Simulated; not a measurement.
Base system: Mg₂Sn (space group Fm-3m, No. 225; a = 6.8176 Å; relaxed with 0.1 eV smearing). Axes: x, y, z lie along the cube axes.

Structures relaxed with the program, PBE, PAW, cutoff 420 eV, no spin-orbit coupling.

Base:

Simulated powder pattern, Cu Kα1, λ = 1.54056 Å (kinematic, ideal powder, no thermal factors, no anomalous dispersion; the 8 strongest lines at most, above 2 %, up to 2θ = 90°):

| 2θ (°) | I/Imax (%) | hkl |
|---|---|---|
| 22.57 | 100 | (111) |
| 26.12 | 16 | (200) |
| 37.27 | 84 | (220) |
| 44.01 | 51 | (311) |
| 59.01 | 21 | (331) |
| 67.22 | 28 | (422) |
| 71.90 | 15 | (511) |
| 83.89 | 15 | (531) |

One thing is altered: biaxial strain +2.50 %, plane normal [001], relaxed out of plane (Cartesian); in-plane vectors clamped, the third vector and the atoms free.

Question: How do the reflections move or split?

Answer: 
Simulated powder pattern, Cu Kα1, λ = 1.54056 Å (kinematic, ideal powder, no thermal factors, no anomalous dispersion; the 8 strongest lines at most, above 2 %, up to 2θ = 90°):

```tsv
2θ (°)	I/Imax (%)	hkl
22.35	100	(111)
25.47	11	(200)
36.33	29	(220)
37.18	55	(202)
43.07	35	(311)
44.53	16	(113)
58.77	14	(313)
65.92	19	(422)
```

The indices refer to the base's conventional cell; one index is shown for lines that coincide. The space group is now I4/mmm (No. 139).

Whether these cells are dynamically stable was not tested.
